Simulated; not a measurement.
**Worked sum: surface energy of the Zr2ZnN(0001) slab, the mean of its two faces**

Consider the surface energy of the Zr2ZnN(0001) slab, the mean of its two faces. Reaction: 4 Zr2ZnN (P6₃/mmc) → cell A.

A: a slab of Zr2ZnN (P6₃/mmc) cut along (0001), 16 atoms, hexagonal cell of 3.29 Å (9.4 Å²), symmetry P3m1, 25.8 Å thick under 16 Å of vacuum, in-plane vectors held at the crystal's; planes from bottom to top: (Zn | Zr | N | Zr) × 4, its two faces unlike (dipole correction applied); all atoms within 0.5 Å of the crystal's sites, so no reconstruction; the host is a structure built by hand that this text hasn't matched to a measured one; spin state with PBE: run without spin.

The program with PAW potentials; structures come from PBE relaxations, nuclei static, no net charge. The program runs with its default PAW set. Other levels take these structures. The lattices are those relaxed with PBE, so at other levels the solids can be strained, which adds to the spread. A dispersion term (D3(BJ), or D4 for r2SCAN) was computed beside these levels and is taken off wherever the name lacks it.

Total energies of the cells in eV, at zero smearing width. They compare only within one column; the weights balance every element.

| cell | atoms | weight | r2SCAN | r2SCAN+D4 |
|---|---|---|---|---|
| A: Zr2ZnN(0001) slab | 16 | +1 | -48417.20021 | -48418.44231 |
| Zr2ZnN (P6₃/mmc) | 8 | −2 | -24209.60671 | -24210.28783 |

r2SCAN: (-48417.20021) − 2 × (-24209.60671) = 2.0132 eV; dividing by 2 × 9.356 Å² and converting at 16.022 J/m² per eV/Å² gives 1.72 J/m².

r2SCAN+D4: (-48418.44231) − 2 × (-24210.28783) = 2.1334 eV; dividing by 2 × 9.356 Å² and converting at 16.022 J/m² per eV/Å² gives 1.83 J/m².
